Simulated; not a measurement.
Levels about the gap of amorphous Si$_{12}$Sb$_{12}$S$_{36}$ (60 atoms in a cell of 1561 Å³, 3.14 g/cm³; zone centre alone, so wide bands show as single levels with stretches between that a denser mesh fills), at the geometry that PBE-D3(BJ) relaxed, where it gives 0.0 GPa on a denser mesh. The participation number counts the atoms over which a state spreads; weights are charges in smoothed Voronoi cells. The levels come from a single point, so bond lengths are those of that geometry. Method of the levels: PBE-D3(BJ), scalar-relativistic without spin-orbit coupling. Sampling: the zone centre alone; Fermi-Dirac width 0.05 eV; no spin polarisation.

It comes from a melt-quench run on a machine-learned potential (CHGNet), relaxed afterwards by DFT. The hot cell started wider than the set density and was brought back towards it in steps. It is the lowest in DFT energy of 3 quenches. It is a model cell: composition and starting density were chosen by hand, and all elements were melted together. The geometry includes D3(BJ) dispersion. Its density started from a set value of 2.93 and ended at 3.14 g/cm³. The quench (nominally 120 K/ps over its main leg) was far faster than any real one, so the model tends to hold more defects than a real film. One small periodic cell is one sample of the glass; other quenches scatter about these values. Volume and shape were free in the relaxation.

```tsv
E - E(highest filled), eV	filling	participation number	largest on	weight S	weight Sb	weight Si
-1.42	filled	15.1	S, 2 neighbours	0.88	0.07	0.05
-1.35	filled	6.0	S, 2 neighbours	0.88	0.07	0.05
-1.23	filled	22.1	Sb, 3 neighbours	0.59	0.36	0.05
-1.14	filled	22.9	Sb, 3 neighbours	0.59	0.36	0.05
-0.84	filled	16.5	Sb, 3 neighbours	0.41	0.54	0.04
-0.78	filled	18.2	Sb, 3 neighbours	0.44	0.52	0.04
0.00	filled	6.2	Sb, 2 neighbours	0.29	0.67	0.04
0.70	empty	17.8	Sb, 3 neighbours	0.41	0.55	0.04
0.84	empty	23.7	Sb, 3 neighbours	0.37	0.55	0.08
1.06	empty	13.9	Sb, 3 neighbours	0.43	0.48	0.09
1.13	empty	26.3	Sb, 3 neighbours	0.40	0.53	0.07
1.25	empty	21.1	Sb, 3 neighbours	0.45	0.45	0.10
1.26	empty	28.1	Sb, 3 neighbours	0.44	0.43	0.13
1.30	empty	19.9	Sb, 3 neighbours	0.40	0.53	0.07
```

Most localised among these is the filled level at -1.35 eV, on a S atom, which has 2 neighbours (Sb 2.45 Å, Sb 2.46 Å).
